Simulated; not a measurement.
A 244-atom cell of Al on the Si site + Li interstitial in alpha quartz, charge 0, off equilibrium (a step of a relaxation). The numbers are results of PBE, PAW (plane waves to 420 eV), not measurements. Γ-point k-points, no spin polarisation. The relaxation began from host sites, with small random moves. Other starts of this defect can end lower.

```
244
Lattice="15.063 0.000 0.000 -7.532 13.045 0.000 0.000 0.000 16.529" Properties=species:S:1:pos:R:3 pbc="T T T"
Al    -1.238     2.112     1.819
Si     2.399     0.006     3.669
Si     1.321     2.281    -0.003
O     -1.032     3.199     2.943
O      0.271     1.850     1.107
O      1.441     1.105     4.372
O      0.831     3.654     4.796
O      3.342     0.699     2.543
O      2.752     2.537     0.703
Si    -1.192     2.078     7.341
Si     2.398     0.005     9.177
Si     1.314     2.268     5.514
O     -1.077     3.231     8.476
O      0.242     1.803     6.632
O      1.440     1.115     9.880
O      0.835     3.652    10.316
O      3.338     0.696     8.044
O      2.759     2.539     6.213
Si    -1.202     2.078    12.851
Si     2.391     0.008    14.696
Si     1.310     2.278    11.011
O     -1.071     3.234    13.978
O      0.242     1.798    12.158
O      1.432     1.109    15.394
O      0.821     3.662    15.819
O      3.343     0.684    13.565
O      2.762     2.547    11.724
Si    -3.705     6.425     1.829
Si    -0.086     4.342     3.622
Si    -1.189     6.630    -0.001
O     -3.580     7.579     2.962
O     -2.298     6.202     1.139
O     -1.021     5.490     4.393
O     -1.680     8.000     4.798
O      0.831     5.034     2.549
O      0.243     6.903     0.702
Si    -3.710     6.422     7.338
Si    -0.120     4.344     9.175
Si    -1.204     6.620     5.506
O     -3.589     7.591     8.476
O     -2.271     6.144     6.645
O     -1.063     5.463     9.890
O     -1.687     7.999    10.316
O      0.837     5.038     8.052
O      0.249     6.899     6.211
Si    -3.704     6.417    12.863
Si    -0.118     4.342    14.686
Si    -1.201     6.617    11.022
O     -3.585     7.579    13.982
O     -2.272     6.151    12.142
O     -1.070     5.452    15.402
O     -1.689     8.012    15.821
O      0.820     5.043    13.559
O      0.241     6.889    11.731
Si    -6.215    10.777     1.834
Si    -2.631     8.703     3.679
Si    -3.713    10.975    -0.006
O     -6.091    11.940     2.974
O     -4.770    10.497     1.133
O     -3.576     9.811     4.385
O     -4.188    12.356     4.797
O     -1.682     9.383     2.535
O     -2.262    11.249     0.708
Si    -6.223    10.766     7.353
Si    -2.622     8.691     9.181
Si    -3.701    10.969     5.505
O     -6.090    11.925     8.475
O     -4.770    10.501     6.637
O     -3.584     9.801     9.883
O     -4.189    12.348    10.319
O     -1.678     9.382     8.056
O     -2.268    11.241     6.206
Si    -6.227    10.770    12.856
Si    -2.635     8.699    14.698
Si    -3.713    10.973    11.026
O     -6.097    11.926    13.986
O     -4.777    10.505    12.143
O     -3.575     9.802    15.397
O     -4.202    12.355    15.825
O     -1.689     9.384    13.557
O     -2.271    11.242    11.733
Si     3.824     2.065     1.832
Si     7.413    -0.005     3.665
Si     6.341     2.277     0.007
O      3.958     3.236     2.971
O      5.265     1.810     1.136
O      6.456     1.119     4.380
O      5.858     3.655     4.802
O      8.363     0.699     2.545
O      7.771     2.538     0.705
Si     3.819     2.079     7.343
Si     7.413     0.009     9.182
Si     6.341     2.281     5.513
O      3.943     3.234     8.472
O      5.261     1.794     6.642
O      6.465     1.109     9.895
O      5.854     3.662    10.308
O      8.356     0.696     8.058
O      7.772     2.555     6.215
Si     3.825     2.063    12.856
Si     7.409    -0.002    14.699
Si     6.334     2.274    11.010
O      3.943     3.234    13.992
O      5.263     1.797    12.158
O      6.466     1.110    15.404
O      5.842     3.653    15.826
O      8.362     0.698    13.555
O      7.779     2.548    11.732
Si     1.307     6.418     1.842
Si     4.906     4.341     3.677
Si     3.819     6.617    -0.003
O      1.435     7.590     2.961
O      2.755     6.142     1.132
O      3.945     5.453     4.376
O      3.331     8.003     4.806
O      5.852     5.035     2.534
O      5.259     6.899     0.711
Si     1.321     6.425     7.350
Si     4.902     4.348     9.174
Si     3.824     6.616     5.513
O      1.438     7.581     8.485
O      2.761     6.148     6.637
O      3.942     5.462     9.891
O      3.345     8.001    10.310
O      5.848     5.042     8.043
O      5.257     6.900     6.214
Si     1.315     6.428    12.851
Si     4.899     4.343    14.697
Si     3.833     6.628    11.019
O      1.442     7.592    13.981
O      2.746     6.147    12.146
O      3.956     5.466    15.394
O      3.330     8.004    15.824
O      5.851     5.030    13.561
O      5.263     6.888    11.718
Si    -1.188    10.768     1.840
Si     2.400     8.697     3.668
Si     1.321    10.967     0.003
O     -1.065    11.940     2.967
O      0.248    10.506     1.132
O      1.445     9.814     4.374
O      0.824    12.346     4.806
O      3.338     9.379     2.540
O      2.749    11.245     0.698
Si    -1.194    10.777     7.350
Si     2.390     8.695     9.191
Si     1.311    10.980     5.514
O     -1.074    11.941     8.473
O      0.245    10.497     6.632
O      1.437     9.816     9.893
O      0.830    12.361    10.320
O      3.331     9.387     8.056
O      2.749    11.241     6.223
Si    -1.192    10.767    12.863
Si     2.385     8.696    14.695
Si     1.322    10.973    11.024
O     -1.063    11.934    13.992
O      0.251    10.503    12.149
O      1.444     9.815    15.401
O      0.826    12.346    15.820
O      3.343     9.381    13.557
O      2.760    11.249    11.725
Si     8.852     2.060     1.778
Si    12.378    -0.013     3.685
Si    11.303     2.279    -0.027
O      8.932     3.192     2.971
O     10.228     1.806     1.111
O     11.425     1.092     4.384
O     10.877     3.605     4.832
O     13.417     0.645     2.527
O     12.785     2.553     0.647
Si     8.842     2.069     7.339
Si    12.433     0.007     9.178
Si    11.387     2.240     5.547
O      8.966     3.238     8.470
O     10.282     1.802     6.632
O     11.479     1.118     9.894
O     10.868     3.650    10.317
O     13.379     0.686     8.059
O     12.766     2.522     6.168
Si     8.841     2.066    12.851
Si    12.428    -0.004    14.689
Si    11.348     2.275    11.023
O      8.976     3.240    13.979
O     10.291     1.803    12.157
O     11.531     1.117    15.364
O     10.929     3.663    15.836
O     13.378     0.685    13.567
O     12.797     2.547    11.733
Si     6.340     6.420     1.844
Si     9.904     4.399     3.698
Si     8.852     6.618     0.001
O      6.456     7.592     2.972
O      7.771     6.143     1.129
O      8.964     5.455     4.379
O      8.355     8.010     4.797
O     10.854     5.057     2.487
O     10.289     6.887     0.703
Si     6.341     6.428     7.348
Si     9.924     4.341     9.188
Si     8.847     6.616     5.505
O      6.466     7.582     8.484
O      7.778     6.155     6.647
O      8.976     5.454     9.884
O      8.354     8.000    10.311
O     10.879     5.040     8.054
O     10.286     6.903     6.218
Si     6.329     6.427    12.860
Si     9.922     4.357    14.694
Si     8.853     6.622    11.024
O      6.466     7.585    13.980
O      7.767     6.150    12.155
O      8.974     5.455    15.405
O      8.368     8.005    15.828
O     10.868     5.034    13.554
O     10.292     6.899    11.727
Si     3.817    10.774     1.834
Si     7.406     8.694     3.673
Si     6.330    10.973     0.007
O      3.934    11.880     2.989
O      5.268    10.501     1.123
O      6.468     9.809     4.373
O      5.841    12.356     4.800
O      8.364     9.383     2.548
O      7.770    11.237     0.701
Si     3.830    10.764     7.341
Si     7.422     8.701     9.181
Si     6.335    10.981     5.512
O      3.946    11.927     8.473
O      5.268    10.507     6.641
O      6.458     9.803     9.881
O      5.841    12.352    10.310
O      8.358     9.392     8.059
O      7.771    11.251     6.216
Si     3.830    10.768    12.863
Si     7.414     8.691    14.685
Si     6.334    10.969    11.011
O      3.956    11.934    13.980
O      5.262    10.492    12.146
O      6.468     9.809    15.403
O      5.843    12.357    15.829
O      8.360     9.383    13.569
O      7.769    11.241    11.718
Li    -3.471     2.697     2.707
```

Task: Which atoms (counted from 1) feel the largest forces, and how much energy is released by the end of this relaxation?

Result: 
```csv
atom,Fx,Fy,Fz,size (eV/Å)
O4,0.11,4.93,4.56,6.72
Al1,3.19,-3.68,-2.35,5.41
O171,-4.63,0.79,-1.73,5.00
O170,-3.22,-2.19,2.68,4.73
Si163,-3.29,-0.13,2.52,4.15
Si164,3.43,-0.44,-2.17,4.08
```
Relaxation lowers the energy by 3.81 eV.
